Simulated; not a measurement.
Convergence study of the plane-wave cutoff for PbI2 (P3m1, 3 atoms in the cell)

```yaml
crystal:
  lattice:
    - [2.29140, -3.96882, 0.00000]
    - [2.29140, 3.96882, 0.00000]
    - [0.00000, 0.00000, 7.01490]
  atoms:
    - { symbol: Pb, position: [0.00000, 0.00000, 0.00713] }
    - { symbol: I, position: [0.33333, 0.66667, 0.26800] }
    - { symbol: I, position: [0.66667, 0.33333, 0.73200] }
```

Method of the run: PBE (plane waves, PAW).

Base settings: basis.ecutwfc = 420 eV; kpoints.mp_grid.grid = 6 6 4; hamiltonian.xc = pbe; hamiltonian.pseudopotentials = {kind: paw} (the program's default PAW files); scf.occupations.method = fermi_dirac; scf.occupations.width = 0.01 eV.

The second cell is the first with its lattice scaled by 0.98.

The mesh stays at the base's, so the ladder's end is converged at best in this setting alone.

The first pressure column holds the program's estimate of the finite-basis (Pulay) stress, which hides part of the cutoff error; the other is without it.

Only quantities that move along the ladder and can be compared are tabulated.

The count of work is k-points × plane waves × bands × iterations; it is no time. 

The starting cell has typed, rounded lattice constants, without a prior relaxation at this level. Its lattice was rescaled by up to half a per cent. One atom was moved a little off its site on purpose.

| basis.ecutwfc | free energy less the last step's (meV/atom) | energy of the compressed cell less the first (meV/atom) | pressure (GPa) | pressure without the Pulay estimate (GPa) | largest difference of a force vector from the last step's (eV/Å) | count of work / last |
|---|---|---|---|---|---|---|
| 145 eV | 76850.80 | 384.01 | 8.47 | -1138.04 | 2.202 | 0.075 |
| 170 eV | 27449.93 | -38.17 | -4.69 | -487.53 | 1.194 | 0.090 |
| 190 eV | 11867.56 | 58.13 | 2.71 | -237.41 | 0.388 | 0.11 |
| 210 eV | 5067.78 | -14.83 | 1.19 | -114.13 | 0.114 | 0.11 |
| 230 eV | 2087.01 | 35.45 | 1.33 | -52.88 | 0.038 | 0.13 |
| 250 eV | 828.89 | 44.11 | 0.97 | -23.48 | 0.021 | 0.14 |
| 295 eV | 84.83 | 31.37 | 1.03 | -2.46 | 0.007 | 0.16 |
| 335 eV | 7.72 | 31.19 | 1.07 | 0.67 | 0.001 | 0.19 |
| 380 eV | 1.50 | 31.18 | 1.07 | 1.05 | 0.000 | 0.23 |
| 420 eV | 0.98 | 31.18 | 1.07 | 1.05 | 0.000 | 0.27 |
| 460 eV | 0.44 | 31.18 | 1.07 | 1.06 | 0.000 | 0.31 |
| 505 eV | 0.20 | 31.18 | 1.07 | 1.07 | 0.000 | 0.35 |
| 565 eV | 0.14 | 31.18 | 1.07 | 1.07 | 0.000 | 0.42 |
| 630 eV | 0.09 | 31.18 | 1.07 | 1.07 | 0.000 | 0.49 |
| 735 eV | 0.06 | 31.18 | 1.07 | 1.07 | 0.000 | 0.62 |
| 840 eV | 0.03 | 31.18 | 1.07 | 1.07 | 0.000 | 0.76 |
| 1010 eV | 0.00 | 31.18 | 1.07 | 1.07 | 0.000 | 1.0 |

Coarsest basis.ecutwfc that holds the free energy within 5 meV/atom of the last step, with all finer ones: 380 eV, at 0.23 of the last step's count of work; the step before is off by 7.7 meV/atom.

Coarsest basis.ecutwfc that holds the forces within 0.01 eV/Å of the last step, with all finer ones: 295 eV, at 0.16 of the last step's count of work; the step before is off by 0.021 eV/Å.

Coarsest basis.ecutwfc that holds the pressure without the Pulay estimate within 1 GPa of the last step, with all finer ones: 335 eV, at 0.19 of the last step's count of work; the step before is off by 3.5 GPa.

The energy difference between the two cells stays within 1 meV/atom of the last step's from 295 eV on, the total only from 420 eV on: much of the error is common to both cells and cancels.

At the lowest cutoff the pressure without the Pulay estimate lies 1140 GPa under the last step's, the usual sign of Pulay stress in an incomplete plane-wave basis.

Keys are those of the program.
